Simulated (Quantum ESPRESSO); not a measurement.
Worked example: self-consistent single point of Li₂ZrN₂ (P-3m1, 5 atoms in the cell) in Quantum ESPRESSO.

Method: PBEsol, PseudoDojo standard norm-conserving (PBESOL) pseudopotentials (plane waves; Quantum ESPRESSO).

The change in words: from a (001) slab, one Li–N–Zr–N–Li layer thick with vacuum around it, to the bulk crystal; K_POINTS: automatic 4 4 1 0 0 0 → automatic 12 12 6 0 0 0. Reference geometry:
```
CELL_PARAMETERS angstrom
      3.28815     0.00000     0.00000
     -1.64407     2.84762     0.00000
      0.00000     0.00000    18.18102
ATOMIC_POSITIONS crystal
  Li 0.66667 0.33333 0.61498
  Li 0.33333 0.66667 0.38502
  Zr 0.00000 0.00000 0.50000
  N  0.66667 0.33333 0.43312
  N  0.33333 0.66667 0.56688
```

Reference input (self-consistent single point, DFT, PBEsol, plane waves, PseudoDojo standard norm-conserving (PBESOL) pseudopotentials): ecutwfc = 85 Ry; occupations = smearing; smearing = fermi-dirac; degauss = 0.00147 Ry; mixing_mode = local-TF; potentials = {Li: Li.upf, Zr: Zr.upf, N: N.upf}; K_POINTS = automatic 4 4 1 0 0 0; conv_thr = 1e-10 Ry; mixing_beta = 0.3. This run's input differs from it in these lines:

```diff
@@ -29,11 +29,11 @@
   -1.644072471     2.847617051     0.000000000
-   0.000000000     0.000000000    18.181019000
+   0.000000000     0.000000000     5.450111000
 ATOMIC_POSITIONS {crystal}
-Li    0.666666667    0.333333333    0.614983000
-Li    0.333333333    0.666666667    0.385017000
-Zr    0.000000000    0.000000000    0.500000000
-N     0.666666667    0.333333333    0.433122000
-N     0.333333333    0.666666667    0.566878000
+Li    0.666666667    0.333333333    0.383570000
+Li    0.333333333    0.666666667    0.616430000
+Zr    0.000000000    0.000000000    0.000000000
+N     0.666666667    0.333333333    0.776900000
+N     0.333333333    0.666666667    0.223100000
 K_POINTS {automatic}
-4 4 1  0 0 0
+12 12 6  0 0 0
```

Output, abridged:

```
     Self-consistent Calculation

     iteration #  1     ecut=    85.00 Ry     beta= 0.30

     total energy              =    -171.67185662 Ry
     estimated scf accuracy    <       1.41083665 Ry

     iteration #  2     ecut=    85.00 Ry     beta= 0.30

     total energy              =    -171.50738857 Ry
     estimated scf accuracy    <       0.53338949 Ry

     iteration #  3     ecut=    85.00 Ry     beta= 0.30

     total energy              =    -171.60696250 Ry
     estimated scf accuracy    <       0.02750224 Ry

   [... 9 blocks of this kind left out ...]

     iteration # 13     ecut=    85.00 Ry     beta= 0.30

     total energy              =    -171.60905633 Ry
     estimated scf accuracy    <          3.4E-09 Ry

     iteration # 14     ecut=    85.00 Ry     beta= 0.30
     End of self-consistent calculation

     Number of k-points >= 100: set verbosity='high' to print the bands.

     the Fermi energy is    10.5393 ev

!    total energy              =    -171.60905633 Ry
     estimated scf accuracy    <          2.1E-11 Ry
     smearing contrib. (-TS)   =      -0.00000000 Ry
     internal energy E=F+TS    =    -171.60905633 Ry

     convergence has been achieved in  14 iterations

     Forces acting on atoms (cartesian axes, Ry/au):

     atom    1 type  1   force =     0.00000000   -0.00000000   -0.00234655
     atom    2 type  1   force =    -0.00000000   -0.00000000    0.00234655
     atom    3 type  2   force =     0.00000000    0.00000000    0.00000000
     atom    4 type  3   force =    -0.00000000    0.00000000    0.00818501
     atom    5 type  3   force =     0.00000000    0.00000000   -0.00818501

     Total force =     0.012042     Total SCF correction =     0.000003

          total   stress  (Ry/bohr**3)                   (kbar)     P=      -40.86
  -0.00030637   0.00000000   0.00000000          -45.07        0.00        0.00
   0.00000000  -0.00030637   0.00000000            0.00      -45.07        0.00
   0.00000000   0.00000000  -0.00022064            0.00        0.00      -32.46

   JOB DONE.
```

The run converged in 14 iterations. Against the reference run on the slab the free energy goes down by 134 meV/atom, the largest force goes from 0.236 to 0.210 eV/Å and the gap on the mesh goes from 1.021 to 1.668 eV.

The starting cell comes from a database of computed structures (which also holds hypothetical and non-ambient phases and stackings), without a prior relaxation at this level. Its lattice was rescaled by up to half a per cent. With a pressure of about -4 GPa the cell is away from its equilibrium volume at this level.

Cost on one core of a shared machine: roughly 2 min.
